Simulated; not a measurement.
System: PbI2 (R-3m, No. 166, 6 atoms in the cell; start COD 9009143). Method: r²SCAN (PAW).

Run with plane-wave cutoff 560 eV, 8×8×8 k mesh, Fermi–Dirac smearing 0.01 eV, scalar-relativistic PAW data made under PBE.

Cell (relaxed at this level):

```cif
data_I4Pb2
_chemical_formula_sum 'Pb2 I4'
_space_group_name_H-M_alt 'P 1'
_space_group_IT_number 1
_cell_length_a 14.88614
_cell_length_b 14.88614
_cell_length_c 14.88614
_cell_angle_alpha 17.884
_cell_angle_beta 17.884
_cell_angle_gamma 17.884
loop_
_space_group_symop_operation_xyz
  'x, y, z'
loop_
_atom_site_label
_atom_site_type_symbol
_atom_site_fract_x
_atom_site_fract_y
_atom_site_fract_z
_atom_site_occupancy
Pb1 Pb 0.00000 0.00000 0.00000 1
Pb2 Pb 0.50000 0.50000 0.50000 1
I1 I 0.12429 0.12429 0.12429 1
I2 I 0.87571 0.87571 0.87571 1
I3 I 0.29095 0.29095 0.29095 1
I4 I 0.70905 0.70905 0.70905 1
```

Question: Give the computed band gap.

Answer: 
- band gap: 2.77 eV

Note: the relaxation could not lower the start's symmetry, so a distorted cell can lie lower; the cell has widely spaced layers and the level no dispersion term, so their spacing and the moduli can rest on weak binding.

Spin–orbit coupling is not included; with these elements it can move the gap by several tenths of an eV or more.

The computed numbers hold no vibrational or temperature effects.

Cost on a shared machine: very roughly 7 core-minutes.
